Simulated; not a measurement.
# Pulling apart fcc Cu on a (211) plane

A periodic column of 17 atoms of fcc Cu on a (211) plane, 12.6 Å high with a cross-section of 16.14 Å², is opened rigidly by δ between two planes (Cu and Cu) that lie 0.74 Å apart in the crystal; no atom relaxes. E is the energy per area over the closed crystal. It reaches 3.08 J/m² at δ = 3.5 Å and 3.115 J/m² at 7 Å, which is taken as W, the work of separation into unrelaxed faces. Rose's binding relation, made for metals, has E = W·[1 - (1 + t)·exp(-t)] with t = δ/λ, so each row gives a t, and t should be a line through zero in δ. At large t a small error in W moves t much: 1 % in W is about 0.05 at t = 3. All values below come from PBE (plane waves to 420 eV, PAW). All rows share a 16×7×4 k mesh and Fermi-Dirac smearing of 0.1 eV (energies taken to zero smearing), without spin polarisation or spin-orbit coupling.

```
δ (Å)     t  E (J/m²)
-----  ----  --------
0.30   0.53     0.313
0.45   0.79     0.590
0.60   1.05     0.886
0.80   1.40     1.270
1.00   1.74     1.619
1.70      ?         ?
```

### Question
Using a straight line, estimate the missing t at δ = 1.70 from the other rows, showing the fit.

### Answer
With u = δ - 0.63, the rows have u = -0.33000, -0.18000, -0.03000, 0.17000, 0.37000. Means: u 0, t 1.102. About the means, the sum of products is 0.53320 and the sum of squares of u is 0.30800; the slope is their ratio. Least squares gives t = 1.102 + 1.731·u. Residuals (row less fit): -0.001, 0.000, 0.000, 0.004, -0.002; standard error 0.003 (degrees of freedom: 3). The slope gives λ = 0.58 Å, and the line's value at δ = 0 is 0.01, where the relation has zero. The relation's largest opening stress is W/(e·λ) = 3.115/(2.718 × 0.58) × 10 = 20 GPa; the steepest step between computed openings has 20 GPa. At the withheld row, u = 1.07000, so t = 1.102 + 1.731 × 1.07000 = 2.954. The calculation gives 2.96, 0.006 above the prediction (0.2 % of the range of t in the table). The row lies outside the fitted rows, so this is an extrapolation.

 Openings of 0.15, 1.3, 2.2 and 2.8 Å were run too and aren't shown. Only series are tabulated where E rises all the way to W of 0.6 J/m² or more and the shown t lie near a line through zero, so the table doesn't show how often the relation holds.

In energy, the predicted t means E = 3.115 × [1 - (1 + 2.95)·exp(-2.95)] = 2.47 J/m², against 2.48 J/m² from the run.

Each row is one calculation, so residuals can be the form's limits or numerical noise.
